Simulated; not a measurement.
# A computed series for BaTiO3: carrier doping

The parent structure is BaTiO3 in the cubic perovskite structure (space group Pm-3m, No. 221; a = 4.019 Å).

Carriers are added at fixed cell with a uniform background; the Fermi–Dirac width is that of 300 K.

Computed with PBE/PAW, no spin-orbit coupling.

Notes on the quantities. Fermi level from band edge: Fermi level relative to the doped band's edge (positive inside the band; to 0.05 eV).

```tsv
case	Fermi level from band edge	gap between the host's bands	gap character
undoped	–	1.78 eV	indirect, R → Γ
electrons 2.0×10^21 cm⁻³	+0.20 eV	1.95 eV	indirect, R → Γ
electrons 7.0×10^21 cm⁻³	+0.50 eV	2.35 eV	indirect, R → Γ
electrons 1.0×10^22 cm⁻³	+0.60 eV	2.59 eV	indirect, R → Γ
electrons 2.0×10^22 cm⁻³	+1.05 eV	3.26 eV	direct at Γ
holes 2.0×10^21 cm⁻³	+0.05 eV	1.84 eV	indirect, R → Γ
holes 7.0×10^21 cm⁻³	+0.20 eV	1.97 eV	indirect, R → Γ
holes 1.0×10^22 cm⁻³	+0.25 eV	2.04 eV	indirect, R → Γ
holes 2.0×10^22 cm⁻³	+0.35 eV	2.28 eV	indirect, R → Γ
```

Carriers are added with a uniform compensating background; total energy and stress of such cells depend on the potential's zero and are not compared. No symmetry-breaking start was tried, so stability is untested. Run without spin polarisation: BaTiO3.
